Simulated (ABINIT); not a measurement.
ABINIT run on SiRu (P2_13, 8 atoms in the cell): self-consistent single point.

Method of the run: PBE, norm-conserving pseudopotentials (PseudoDojo nc-sr-05 PBE standard) (plane waves; ABINIT 10.0.3).

The change in words: lattice scaled by 0.98. Reference geometry:
```
CELL_PARAMETERS angstrom
      4.79853     0.00000     0.00000
      0.00000     4.79853     0.00000
      0.00000     0.00000     4.79853
ATOMIC_POSITIONS crystal
  Si 0.16242 0.33758 0.66242
  Si 0.33758 0.66242 0.16242
  Si 0.66242 0.16242 0.33758
  Si 0.83758 0.83758 0.83758
  Ru 0.87059 0.62941 0.37059
  Ru 0.62941 0.37059 0.87059
  Ru 0.37059 0.87059 0.62941
  Ru 0.12941 0.12941 0.12941
```

Reference input (self-consistent single point, DFT, PBE, plane waves, norm-conserving pseudopotentials (PseudoDojo nc-sr-05 PBE standard)): pseudos = [Si.upf, Ru.upf]; ecut = 1143 eV; occopt = 3; tsmear = 0.02 eV; ngkpt = 6 6 6; nshiftk = 1; shiftk = 0 0 0; potentials = PseudoDojo nc-sr-05 PBE standard; nband = 51; kptopt = 1; nstep = 100; toldfe = 1e-09 Ha. This run's input differs from it in these lines:

```diff
@@ -3,3 +3,3 @@
 pseudos "Si.upf, Ru.upf"
-acell 9.0679150597 9.0679150597 9.0679150597
+acell 8.8865561538 8.8865561538 8.8865561538
 rprim
@@ -13,10 +13,10 @@
 xcart
-         1.4728107640    3.0611467659    6.0067682938
-         3.0611467659    6.0067682938    1.4728107640
-         6.0067682938    1.4728107640    3.0611467659
-         7.5951042957    7.5951042957    7.5951042957
-         7.8944361718    5.7074364177    3.3604786420
-         5.7074364177    3.3604786420    7.8944361718
-         3.3604786420    7.8944361718    5.7074364177
-         1.1734788879    1.1734788879    1.1734788879
+         1.4433544505    2.9999236264    5.8866325274
+         2.9999236264    5.8866325274    1.4433544505
+         5.8866325274    1.4433544505    2.9999236264
+         7.4432017033    7.4432017033    7.4432017033
+         7.7365469219    5.5932873088    3.2932688450
+         5.5932873088    3.2932688450    7.7365469219
+         3.2932688450    7.7365469219    5.5932873088
+         1.1500092319    1.1500092319    1.1500092319
 ecut 1143 eV
```

The program printed (abridged):

```
--- !BeginCycle
solver: {iscf: 7, nstep: 100, nline: 4, wfoptalg: 0, }
tolerances: {toldfe: 1.00E-09, }
...

     iter   Etot(hartree)      deltaE(h)  residm     vres2
 ETOT  1  -420.59984712261    -4.206E+02 1.083E-01 1.770E+03
 ETOT  2  -419.76698662677     8.329E-01 3.986E-02 7.957E+03
 ETOT  3  -421.42462860665    -1.658E+00 2.729E-02 5.796E+01
 ETOT  4  -421.43565259614    -1.102E-02 8.527E-03 9.251E-01
 ETOT  5  -421.43589241063    -2.398E-04 4.269E-03 3.453E-02
 ETOT  6  -421.43589950434    -7.094E-06 2.246E-03 5.841E-04
 ETOT  7  -421.43589967395    -1.696E-07 1.196E-03 9.404E-05
 ETOT  8  -421.43589969524    -2.128E-08 1.021E-03 4.103E-07
 ETOT  9  -421.43589969548    -2.412E-10 5.183E-04 1.472E-09
 ETOT 10  -421.43589969550    -2.393E-11 9.225E-04 3.754E-10
 At SCF step   10, etot is converged :
  for the second time, diff in etot=  2.393E-11 < toldfe=  1.000E-09

 Cartesian components of stress tensor (hartree/bohr^3)
  sigma(1 1)= -1.87570170E-04  sigma(3 2)=  0.00000000E+00
  sigma(2 2)= -1.87570170E-04  sigma(3 1)=  0.00000000E+00
  sigma(3 3)= -1.87570170E-04  sigma(2 1)=  0.00000000E+00

 ----iterations are completed or convergence reached----

 reduced coordinates (array xred) for    8 atoms
       0.162420000000      0.337580000000      0.662420000000
       0.337580000000      0.662420000000      0.162420000000
       0.662420000000      0.162420000000      0.337580000000
       0.837580000000      0.837580000000      0.837580000000
       0.870589999996      0.629410000004      0.370589999996
       0.629410000004      0.370589999996      0.870589999996
   [... lines left out ...]
 Fermi (or HOMO) energy (hartree) =   0.50894   Average Vxc (hartree)=  -0.48085
   [... lines left out ...]
total_energy        : -4.21435899695502E+02
total_energy_eV     : -1.14678540389988E+04
band_energy         : -2.61005815766249E+01
...

-Cartesian components of stress tensor (GPa)         [Pressure=  5.5185E+00 GPa]
- sigma(1 1)= -5.51850400E+00  sigma(3 2)=  0.00000000E+00
- sigma(2 2)= -5.51850400E+00  sigma(3 1)=  0.00000000E+00
- sigma(3 3)= -5.51850400E+00  sigma(2 1)=  0.00000000E+00

 Calculation completed.
```

The run converged in 10 iterations. Against the reference run the free energy falls by 9.7 meV/atom, the pressure goes from -8.61 to 5.52 GPa, the largest force goes from 0.241 to 0.141 eV/Å and the gap on the mesh goes from 0.253 to 0.271 eV.

The starting cell comes from a database of computed structures (which also holds hypothetical and non-ambient phases and stackings), without a prior relaxation at this level. Its lattice was rescaled by a random factor within 2.5 % of one. For this run, on top of that: lattice scaled by 0.98. Spin polarisation is off. With a pressure of about 6 GPa the cell is away from its equilibrium volume at this level.

Cost on one core of a shared machine: roughly 8 min.
